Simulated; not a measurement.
This concerns the energy change from cell B to cell A (1 Al replaced by Ni, in a slab cell with 32 atoms a plane). Reaction: cell B + Ni (fcc) → cell A + Al (fcc). The sign is products less reactants.

Cell A: a layer of C (graphite, P6₃/mmc), 33 atoms, hexagonal cell of 9.86 Å (84.2 Å²), symmetry P6mm within 0.02 Å, 1.5 Å thick under 16 Å of vacuum, in-plane vectors held at the crystal's; planes from bottom to top: C32 | Ni, its two faces unlike (dipole correction applied); added, foreign or displaced atoms, above the top plane: Ni bound to 6 C at 2.10 Å; spin state with PBE: no moments, k-point mesh 3×3×1.
```xyz
33
Lattice="9.8600 0.0000 0.0000 -4.9300 8.5390 0.0000 0.0000 0.0000 17.2133" Properties=species:S:1:pos:R:3 pbc="T T T"
C      0.0009     0.0032     7.9940
C     -0.0006     1.4235     7.9961
C     -1.2325     2.1347     7.9969
C     -1.2325     3.5572     7.9961
C     -2.4617     4.2687     7.9940
C     -2.4617     5.6935     7.9940
C     -3.6851     6.4114     7.9928
C     -3.6951     7.8298     7.9940
C      2.4656    -0.0003     7.9961
C      2.4641     1.4199     7.9940
C      1.2302     2.1323     7.9940
C      1.2201     3.5508     7.9928
C     -0.0033     4.2687     7.9940
C     -0.0033     5.6935     7.9940
C     -1.2325     6.4049     7.9961
C     -1.2325     7.8274     7.9969
C      4.9294    -0.0003     7.9961
C      4.9309     1.4199     7.9940
C      3.6975     2.1204     7.9928
C      3.6975     3.5447     7.9742
C      2.4536     4.2629     7.9742
C      2.4536     5.6993     7.9742
C      1.2201     6.4114     7.9928
C      1.2302     7.8298     7.9940
C      7.3940     0.0032     7.9940
C      7.3955     1.4235     7.9961
C      6.1648     2.1323     7.9940
C      6.1749     3.5508     7.9928
C      4.9414     4.2629     7.9742
C      4.9414     5.6993     7.9742
C      3.6975     6.4174     7.9742
C      3.6975     7.8417     7.9928
Ni     3.6975     4.9811     9.5129
```

Cell B: a layer of C (graphite, P6₃/mmc), 33 atoms, hexagonal cell of 9.86 Å (84.2 Å²), symmetry P6mm within 0.02 Å, 2.3 Å thick under 15 Å of vacuum, in-plane vectors held at the crystal's; planes from bottom to top: C32 | Al, its two faces unlike (dipole correction applied); added, foreign or displaced atoms, above the top plane: Al over the centre of a ring of 6 C, each at 2.73 Å; spin state with PBE: no moments, k-point mesh 3×3×1.
```
AlC32
1.0
    9.85996     0.00000     0.00000
   -4.92998     8.53898     0.00000
    0.00000     0.00000    17.17604
C Al
32 1
Cartesian
  0.00111   0.00221   7.96501
 -0.00038   1.42338   7.96659
 -1.23250   2.13474   7.96751
 -1.23250   3.55746   7.96659
 -2.46253   4.26935   7.96501
 -2.46253   5.69279   7.96501
 -3.68926   6.40898   7.96369
 -3.69613   7.82946   7.96501
  2.46538  -0.00022   7.96659
  2.46388   1.42096   7.96501
  1.23114   2.13268   7.96501
  1.22427   3.55316   7.96369
 -0.00247   4.26935   7.96501
 -0.00247   5.69279   7.96501
 -1.23250   6.40468   7.96659
 -1.23250   7.82740   7.96751
  4.92960  -0.00022   7.96659
  4.93109   1.42096   7.96501
  3.69749   2.12524   7.96369
  3.69749   3.54788   7.96589
  2.45631   4.26448   7.96589
  2.45631   5.69766   7.96589
  1.22427   6.40898   7.96369
  1.23114   7.82946   7.96501
  7.39386   0.00221   7.96501
  7.39536   1.42338   7.96659
  6.16383   2.13268   7.96501
  6.17071   3.55316   7.96369
  4.93866   4.26448   7.96589
  4.93866   5.69766   7.96589
  3.69749   6.41426   7.96589
  3.69749   7.83690   7.96369
  3.69749   4.98107  10.28390
```

Reference: Al (fcc, Fm-3m), 1 atom in the cell, k-point mesh 26×26×26 on the run's own vectors. Conventional cell: a = 3.983 Å, b = 3.983 Å, c = 3.983 Å, α = 90.00°, β = 90.00°, γ = 90.00°.

Reference: Ni (fcc, Fm-3m), 1 atom in the cell; spin state with PBE: net moment 0.6 μB a cell, k-point mesh 30×30×30 on the run's own vectors. Conventional cell: a = b = c = 3.480 Å, α = β = γ = 90.00°.

Plane-wave PAW calculations with the program, its default PAW set, cutoff 420 eV, 500 eV for r2SCAN. The structures are at rest with PBE+D3(BJ), within the held lattices; other levels are single points on them. Neutral cells; Fermi-Dirac smearing of at most 0.10 eV in the solids, energies taken to zero width. The lattices are those relaxed with PBE+D3(BJ), so at other levels the solids can be strained, which adds to the spread. Larger cells are relaxed from a start prepared with the learned potential CHGNet, on a coarser mesh till forces fall under 0.03 eV/Å, which some starts already meet. A dispersion term (D3(BJ), or D4 for r2SCAN) was computed beside these levels and is taken off wherever the name lacks it. No zero-point or thermal terms. The structures are the rest points that the relaxations reached, not proven lowest. Spin states are those reached from the starting moments, not proven ground states. No correction for cell size. Cell A has symmetry P6mm within 0.02 Å and got no random move, so less symmetric positions, which may lie lower, weren't tried. Cell B has symmetry P6mm within 0.02 Å and got no random move, so less symmetric positions, which may lie lower, weren't tried.

Q: Predict the value from PBE.

A: 0.71 eV, for cell B + Ni (fcc) → cell A + Al (fcc).

Q: How does the value move with the functional?

A: 
```json
[
 {"Functional": "r2SCAN", "value (eV)": "0.67", "less PBE": "-0.04"},
 {"Functional": "r2SCAN+D4", "value (eV)": "0.80", "less PBE": "0.09"}
]
```

The levels shown span 0.13 eV, from r2SCAN (0.67) to r2SCAN+D4 (0.80).
